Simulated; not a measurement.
A calculation on CsCl-type TlI (high-temperature phase) returned lattice constant a 4.192 Å, formation enthalpy -0.625 eV/atom.

### Question
Which level of theory produced these numbers?
(A) r²SCAN
(B) PBEsol
(C) HSE06
(D) PBE-D3(BJ)

### Answer
D, PBE-D3(BJ). At this level an interatomic distance lies near a switch of the dispersion term, which can move the relaxed cell.

The others give: r²SCAN 4.245 Å, -0.735 eV/atom; HSE06 4.268 Å, -0.696 eV/atom; PBEsol 4.136 Å, -0.569 eV/atom.

Unless a cell is named, each level is at its own relaxed cell (HSE06 38.86, PBE-D3(BJ) 36.83, PBEsol 35.39, r²SCAN 38.24 Å³/atom).

The program's density-functional and Hartree–Fock values are scalar-relativistic unless marked +SOC, with PAW data made under PBE.
